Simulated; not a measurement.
Consider BeSe in the zinc blende structure (space group F-43m, No. 216; a = 5.129 Å).

It is then changed as follows: cell and atoms relaxed at a pressure of 7.5 GPa.

Levels (PAW): PBEsol (420 eV, spin-orbit coupling left out); PBEsol+SOC (420 eV, noncollinear with spin-orbit coupling).

The geometry is relaxed with PBEsol.

| Item | Result |
|---|---|
| PBEsol smallest direct gap | 4.84 eV |
| PBEsol lowest conduction level above the VBM at special points | X 2.28 eV; U 3.54 eV; K 3.54 eV; L 4.58 eV |
| PBEsol valence-band top at Γ | 0.00, 0.00, 0.00 eV |

### Question
How does going to PBEsol+SOC change the smallest direct gap, lowest conduction level above the VBM at special points, valence-band top at Γ and hole mass?

### Answer
The smallest direct gap decreases by 0.13 eV, from 4.84 eV to 4.71 eV; the lowest conduction level above the VBM at special points changes from X 2.28 eV; U 3.54 eV; K 3.54 eV; L 4.58 eV to X 2.13 eV; U 3.38 eV; K 3.38 eV; L 4.44 eV; the valence-band top at Γ (three highest Kramers pairs, from the VBM) changes from 0.00, 0.00, 0.00 eV to 0.00, 0.00, -0.46 eV; the hole mass (degenerate bands, along [100]) comes out as 0.27, 0.40 mₑ (at Γ). The threefold valence maximum splits by Δso ≈ 0.46 eV.

Single points use the geometry relaxed with PBEsol. The spin-orbit shifts are approximate. Load acts through the strain it causes; cell and atoms are relaxed under it. Masses are band curvatures over ±0.01 Å⁻¹ around the edge. No phonon test of stability was made. Competing high-pressure phases were not computed.
